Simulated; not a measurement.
The reference is TlBr in the CsCl type structure (space group Pm-3m, No. 221; a = 3.915 Å). Axes: x, y, z lie along the cube axes.

Calculations: PBEsol (plane waves to 420 eV, PAW, scalar-relativistic without spin-orbit coupling).

For the base:

Hole mass: 0.20 mₑ along k, 0.43 mₑ across (at X)
Valley order: X along ⟨100⟩ 1.59 eV; R along ⟨111⟩ 1.81 eV

One thing is altered: the cell is compressed by 2.50 % along z with no lateral relaxation, atoms relaxed at fixed cell.

**Question.** How does this affect the hole mass?

**Answer.** The hole mass becomes 0.37 mₑ along x, 0.18 mₑ along y, 0.47 mₑ along z (at X) (base: 0.20 mₑ along k, 0.43 mₑ across (at X)).

**Question.** Predict the new energy relative to the base.

**Answer.** The energy goes up by 2.6 meV/atom.

**Question.** What happens to the valley order?

**Answer.** The valley order (the lowest conduction-band minima on the path, energy above the VBM, named in the base's zone) goes from X along ⟨100⟩ 1.59 eV; R along ⟨111⟩ 1.81 eV to X along [001] 1.38 eV; X along [010] 1.54 eV; R along [111] 1.56 eV.

Spin-orbit coupling, missing from the scalar runs, can matter with Tl. The levels and masses belong to the bands next to the band gap. The cells carry an imposed strain or load. Effective masses come from finite differences of ±0.01 Å⁻¹. Along k means along the line from Γ to the band edge. No phonon test of stability was made.

The program is a first-principles code.
